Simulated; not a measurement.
# Element substitutions in LiTaO3

Base system: LiTaO3 (space group R3c, No. 161; a = 5.191 Å, c = 13.914 Å (hexagonal axes)).

Each row replaces one element on all its sites; cell and atoms are relaxed.

Levels (PAW, earlier PAW set): PBE (420 eV, no spin-orbit coupling); PBEsol (420 eV, scalar-relativistic without spin-orbit coupling).

The base cell above is that of PBE; each level relaxes its own structures.

| case | volume per atom, PBE | volume per atom, PBEsol |
|---|---|---|
| Li → Be | 10.27 Å³ | 9.99 Å³ |
| O → S | 19.35 Å³ | 18.61 Å³ |
| Li → Ho | 12.72 Å³ | 12.51 Å³ |

PBE lies above PBEsol in every row, by about 0.2 Å³ to 0.7 Å³, but for Li → Ho the two levels ended in different structures (R-3c with PBE, R3c with PBEsol), so that difference isn't the functional's alone. They put the cases in the same order.

The magnetic state is the one reached from the starting moments; the real material's order can differ, and small cells can't hold many antiferromagnetic ones. The 4f electrons are in the valence with no U and their state was not checked, so volumes and moments can be off. Stability against distortions was not tested. As relaxed here, TaBeO3, LiTaS3 and HoTaO3 are hypothetical phases, not in the database extracts checked. No Hubbard U is applied, and correlation can decide whether such a compound is a metal. TaBeO3 (to R-3c at both levels) and HoTaO3 (to R-3c with PBE only) changed shape or symmetry markedly on relaxing and may have left the parent's structure type.
